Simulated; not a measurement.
Consider SiC (space group P6_3mc, No. 186; a = 3.078 Å, c = 10.076 Å).

It is then changed as follows: a hydrostatic pressure of 30 GPa.

Levels (PAW, earlier PAW set): PBEsol (420 eV, spin-orbit coupling left out); HSE06 (420 eV, scalar-relativistic without spin-orbit coupling).

The geometry is relaxed with PBEsol.

```
Item               Value
---------------  -------
PBEsol band gap  2.13 eV
```

With HSE06 at the same geometry, the band gap goes up by 1.06 eV, from 2.13 eV to 3.19 eV.

Single points use the geometry relaxed with PBEsol. HSE06 was sampled on its mesh, a few special points and the semilocal edge points, so its gap is an upper bound. Load acts through the strain it causes; cell and atoms are relaxed under it. No phonon test of stability was made. Competing high-pressure phases were not computed.
